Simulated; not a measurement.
The starting structures come from a database of crystals and need not be the phases stable at ambient conditions.

Here is the system:

```
GeSi
1.0
    3.90445     0.00000     0.00000
   -1.95222     3.38135     0.00000
    0.00000     0.00000     6.45078
Si Ge
2 2
Cartesian
  1.95223   1.12712   5.64192
  0.00000   2.25423   2.41653
  1.95223   1.12712   3.22791
  0.00000   2.25423   0.00252
```

Space group of this cell: P6_3mc, wurtzite. The cell is taken as given.

Computed with r2SCAN (plane waves, PAW).

The current runs along the normal of the first two printed vectors; no spin-orbit coupling. Scaled by the factor s: the length along the current (ions clamped). Meshes 12×12×6 and 12×12 across the current in all rows.

```
s     mean pressure (GPa)  slowest mid-gap decay constant κ (1/Å)
----  -------------------  --------------------------------------
0.97                  3.0                                   0.096
1.00                  0.0                                   0.087
1.03                 -2.2                                       ?
```

Problem. Take the slope of the slowest mid-gap decay constant κ against ln s from the two given rows, extrapolate to s = 1.03, and say what the run there gives.

Solution. Slope = (0.096 − 0.087) / ln 0.97 = -0.295 1/Å. The line gives 0.087 + (-0.295) × ln 1.03 = 0.078 1/Å. The run gives 0.069 1/Å, about 0.01 1/Å under the line, a miss of roughly the size of the predicted step.
